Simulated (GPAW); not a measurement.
**GPAW run on HfSi2 (Cmcm, 6 atoms in the cell): self-consistent single point**

Computed with PBE, GPAW PAW datasets PBE (gpaw-data 1.0.1) (plane waves; GPAW).

This input was run:

```python
from ase import Atoms
from ase.units import GPa
from gpaw import GPAW, PW

atoms = Atoms(['Hf', 'Hf', 'Si', 'Si', 'Si', 'Si'],
              cell=[[1.844177, -7.379119, 0.000000],
                    [1.844177, 7.379119, 0.000000],
                    [0.000000, 0.000000, 3.690204]],
              positions=[[1.844177, -5.818583, 0.922551],
                         [1.844177, 5.818583, 2.767653],
                         [1.844177, 3.686460, 0.922551],
                         [1.844177, -3.686460, 2.767653],
                         [1.844177, 0.779678, 2.767653],
                         [1.844177, -0.779678, 0.922551]],
              pbc=True)

calc = GPAW(mode=PW(600),
            xc='PBE',
            kpts=(7, 7, 7),
            occupations={'name': 'methfessel-paxton', 'width': 0.136, 'order': 0},
            nbands=-10,
            symmetry={'symmorphic': False, 'tolerance': 0.0005},
            maxiter=120)

atoms.calc = calc

energy = atoms.get_potential_energy()
print('Energy (eV):', round(energy, 6))
forces = atoms.get_forces()
print('Forces (eV/Ang):')
print(forces.round(5))
stress = atoms.get_stress()
print('Stress (GPa, Voigt):', (stress / GPa).round(4))
```

Output (repeated stretches shortened):

```
Input parameters:
  kpts: [7 7 7]
  maxiter: 120
  mode: {ecut: 600.0,
         name: pw}
  nbands: -10
  occupations: {name: methfessel-paxton,
                order: 0,
                width: 0.136}
  symmetry: {symmorphic: False,
             tolerance: 0.0005}
  xc: PBE

species:
  Hf:
    name: Hafnium
    Z: 72.0
    valence: 12
    core: 60
    charge: 0.0
    file: Hf.PBE.gz

    # Using partial waves for Hf as LCAO basis

  Si:
    name: Silicon
    Z: 14.0
    valence: 4
    core: 10
    charge: 0.0
    file: Si.PBE.gz

    # Using partial waves for Si as LCAO basis

Reference energy: -851317.607552  # eV

Spin-paired calculation

Convergence criteria:
 Maximum [total energy] change in last 3 cyles: 0.0005 eV / valence electron
 Maximum integral of absolute [dens]ity change: 0.0001 electrons / valence electron
 Maximum integral of absolute [eigenst]ate change: 4e-08 eV^2 / valence electron
 Maximum number of scf [iter]ations: 120

Symmetries present (total): 8
Symmetries with fractional translations: 4
343 k-points: 7 x 7 x 7 Monkhorst-Pack grid
64 k-points in the irreducible part of the Brillouin zone
       k-points in crystal coordinates                weights
   0:     0.00000000    0.00000000    0.00000000          1/343
   1:     0.00000000    0.00000000    0.14285714          2/343
   2:     0.00000000    0.00000000    0.28571429          2/343
   [... 7 lines left out ...]
          ...
  63:     0.42857143    0.42857143    0.42857143          4/343

Wave functions: Plane wave expansion
  Cutoff energy: 600.000 eV
  Number of coefficients (min, max): 3328, 3392
  Pulay-stress correction: 0.000000 eV/Ang^3 (de/decut=0.000000)

Occupation numbers: Methfessel-Paxton:
  width: 0.1360  # eV
  order: 0

Eigensolver

Densities:
  Coarse grid: 45*45*24 grid
  Fine grid: 90*90*48 grid
  Total Charge: 0.000000

Density mixing:
  Method: separate
  Backend: pulay
  Linear mixing parameter: 0.05
  old densities: 5
  Damping of long wavelength oscillations: 50

Hamiltonian:
  XC and Coulomb potentials evaluated on a 90*90*48 grid
  External potential:
    NoExternalPotential

XC parameters: PBE with 2 nearest neighbor stencil

Number of atoms: 6
Number of atomic orbitals: 42
Number of bands in calculation: 30
Number of valence electrons: 40
Bands to converge: occupied

Density initialized from atomic densities
  30 bands from LCAO basis set

Atomic positions and initial magnetic moments

Positions:
   0 Hf     1.844177   -5.818583    0.922551    ( 0.0000,  0.0000,  0.0000)
   1 Hf     1.844177    5.818583    2.767653    ( 0.0000,  0.0000,  0.0000)
   2 Si     1.844177    3.686460    0.922551    ( 0.0000,  0.0000,  0.0000)
   3 Si     1.844177   -3.686460    2.767653    ( 0.0000,  0.0000,  0.0000)
   4 Si     1.844177    0.779678    2.767653    ( 0.0000,  0.0000,  0.0000)
   5 Si     1.844177   -0.779678    0.922551    ( 0.0000,  0.0000,  0.0000)

Unit cell:
           periodic     x           y           z      points  spacing
  1. axis:    yes    1.844177   -7.379119    0.000000    45     0.0795
  2. axis:    yes    1.844177    7.379119    0.000000    45     0.0795
  3. axis:    yes    0.000000    0.000000    3.690204    24     0.1538

  Lengths:   7.606076   7.606076   3.690204
  Angles:   90.000000  90.000000 151.936323

Effective grid spacing dv^(1/3) = 0.1274

     iter     time        total  log10-change:
                         energy   eigst   dens
iter:   1 --:--:--   -40.055624
iter:   2 --:--:--   -40.089436   -1.07  -1.17
iter:   3 --:--:--   -39.955853   -1.16  -1.19
iter:   4 --:--:--   -40.089506   -1.43  -1.48
iter:   5 --:--:--   -40.009207   -1.99  -1.64
iter:   6 --:--:--   -40.113921   -1.57  -1.90
iter:   7 --:--:--   -40.003256   -2.32  -1.82
iter:   8 --:--:--   -40.002536   -3.22  -2.24
iter:   9 --:--:--   -39.993440c  -1.94  -2.27
iter:  10 --:--:--   -39.986052c  -3.25  -2.31
iter:  11 --:--:--   -39.985708c  -4.48  -3.01
iter:  12 --:--:--   -39.985668c  -4.26  -3.16
iter:  13 --:--:--   -39.985736c  -4.21  -3.14
iter:  14 --:--:--   -39.985790c  -3.96  -3.29
iter:  15 --:--:--   -39.985584c  -4.86  -3.16
iter:  16 --:--:--   -39.985589c  -6.37  -3.90
iter:  17 --:--:--   -39.985587c  -5.53  -3.84
iter:  18 --:--:--   -39.985585c  -6.37  -3.97
iter:  19 --:--:--   -39.985585c  -7.06  -4.00
iter:  20 --:--:--   -39.985588c  -6.03  -4.11c
iter:  21 --:--:--   -39.985584c  -6.47  -4.10c
iter:  22 --:--:--   -39.985586c  -6.79  -4.40c
iter:  23 --:--:--   -39.985585c  -7.93c -4.42c

Converged after 23 iterations.

Dipole moment: (-0.000000, 0.000000, -0.000000) |e|*Ang

Energy contributions relative to reference atoms: (reference = -851317.607552)

Kinetic:        +33.753902
Potential:      -28.128503
External:        +0.000000
XC:             -44.582079
Entropy (-ST):   -0.010403
Local:           -1.023703
SIC:             +0.000000
--------------------------
Free energy:    -39.990786
Extrapolated:   -39.985585

Showing only first 2 kpts
 Kpt  Band  Eigenvalues  Occupancy
  0    18      7.50977    2.00000
  0    19      9.74585    1.93558
  0    20     11.16297    0.00000
  0    21     11.30099    0.00000

  1    18      8.33105    2.00000
  1    19     10.25479    0.00058
  1    20     10.59652    0.00000
  1    21     10.60355    0.00000

Fermi level: 9.92369

No gap
No difference between direct/indirect transitions
Energy (eV): -39.985585

Forces in eV/Ang:
  0 Hf    0.00000    0.06832   -0.00000
  1 Hf    0.00000   -0.06832    0.00000
  2 Si    0.00000    0.02099    0.00000
  3 Si    0.00000   -0.02099   -0.00000
  4 Si    0.00000    0.11519   -0.00000
  5 Si    0.00000   -0.11519    0.00000

Stress tensor:
     0.008313     0.000000     0.000000
     0.000000     0.011042    -0.000000
     0.000000    -0.000000     0.014967
Stress (GPa, Voigt): [ 1.3319  1.7691  2.398  -0.      0.      0.    ]
```

The run converged in 23 iterations. GPAW prints stress with tension positive.

The starting cell comes from a database of computed structures (which also holds hypothetical and non-ambient phases and stackings), without a prior relaxation at this level. Its lattice was rescaled by a random factor within 2.5 % of one. Spin-orbit coupling is off.

Cost on one core of a shared machine: roughly 8 min.
